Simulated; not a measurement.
Several settings converged on N2 (R3, 8 atoms in the cell)

```
CELL_PARAMETERS angstrom
      5.67825     0.00000     0.00000
      0.00000     5.67825     0.00000
      0.00000     0.00000     5.67825
ATOMIC_POSITIONS crystal
  N  0.94400 0.55600 0.44400
  N  0.44400 0.94400 0.55600
  N  0.94908 0.94908 0.94908
  N  0.05600 0.05600 0.05600
  N  0.55600 0.44400 0.94400
  N  0.55600 0.05600 0.44400
  N  0.44400 0.55600 0.05600
  N  0.05600 0.44400 0.55600
```

Base method: PBE (plane waves, PAW).

Base settings: basis.ecutwfc = 420 eV; kpoints.mp_grid.grid = 5 5 5; hamiltonian.xc = pbe; hamiltonian.pseudopotentials = {kind: paw} (the program's default PAW files); scf.occupations.method = fermi_dirac; scf.occupations.width = 0.02 eV.

The count of work is k-points × plane waves × bands × iterations; it is no time. 

**The cutoff for other potential files**

Level: DFT, PBE, plane waves, harder PAW files (source: dft).

In this ladder: hamiltonian.pseudopotentials = {kind: paw, source: dft}.

The second cell is the first with its lattice scaled by 0.98 at fixed fractional coordinates, so the N–N bonds shorten too.

The mesh stays at the base's, so the ladder's end is converged at best in this setting alone.

The first pressure column holds the program's estimate of the finite-basis (Pulay) stress, which hides part of the cutoff error; the other is without it.

Only quantities that move along the ladder and can be compared are tabulated.

```tsv
basis.ecutwfc	free energy less the last step's (meV/atom)	energy of the compressed cell less the first (meV/atom)	pressure (GPa)	pressure without the Pulay estimate (GPa)	largest difference of a force vector from the last step's (eV/Å)	count of work / last
390 eV	1262.16	77.24	6.56	-24.75	2.913	0.11
480 eV	349.56	54.91	4.05	-7.52	1.002	0.15
610 eV	46.67	46.90	3.08	0.88	0.088	0.21
740 eV	4.42	46.06	3.02	2.71	0.003	0.28
870 eV	0.48	46.06	3.02	3.01	0.002	0.36
1045 eV	0.32	46.05	3.02	3.02	0.002	0.52
1305 eV	0.10	46.04	3.02	3.02	0.001	0.72
1740 eV	0.00	46.03	3.02	3.02	0.000	1.0
```

Coarsest basis.ecutwfc that holds the energy of the compressed cell less the first within 0.5 meV/atom of the last step, with all finer ones: 740 eV, at 0.28 of the last step's count of work; the step before is off by 0.87 meV/atom.

Coarsest basis.ecutwfc that holds the forces within 0.02 eV/Å of the last step, with all finer ones: 740 eV, at 0.28 of the last step's count of work; the step before is off by 0.088 eV/Å.

Coarsest basis.ecutwfc that holds the pressure without the Pulay estimate within 0.1 GPa of the last step, with all finer ones: 870 eV, at 0.36 of the last step's count of work; the step before is off by 0.30 GPa.

The energy difference between the two cells stays within 1 meV/atom of the last step's from 610 eV on, the total only from 870 eV on: much of the error is common to both cells and cancels.

At the lowest cutoff the pressure without the Pulay estimate lies 27.8 GPa under the last step's, the usual sign of Pulay stress in an incomplete plane-wave basis.

**The density cutoff**

The mesh stays at the base's, so the ladder's end is converged at best in this setting alone.

Only quantities that move along the ladder and can be compared are tabulated.

```tsv
basis.ecutrho_ratio	free energy less the last step's (meV/atom)	pressure (GPa)	largest difference of a force vector from the last step's (eV/Å)
2	-2.71	3.26	0.013
3	0.02	3.07	0.000
4	0.01	3.07	0.000
5	0.01	3.07	0.000
6	0.00	3.07	0.000
8	0.00	3.07	0.000
10	0.00	3.07	0.000
12	0.00	3.07	0.000
16	0.00	3.07	0.000
```

Coarsest basis.ecutrho_ratio that holds the forces within 0.005 eV/Å of the last step, with all finer ones: 3; the step before is off by 0.013 eV/Å.

Coarsest basis.ecutrho_ratio that holds the pressure within 0.05 GPa of the last step, with all finer ones: 3; the step before is off by 0.18 GPa.

Coarsest basis.ecutrho_ratio that holds the free energy within 1 meV/atom of the last step, with all finer ones: 3; the step before is off by 2.7 meV/atom.

On the base run: the starting cell has typed, rounded lattice constants, without a prior relaxation at this level. Its lattice was rescaled by up to half a per cent. One atom was moved a little off its site on purpose. That shortens one N–N bond, and most of the base run's pressure of about 3 GPa comes from this squeezed bond, so it doesn't tell how far the cell is from its equilibrium volume. In the base run, forces exceed 1 eV/Å.

Keys are those of the program.
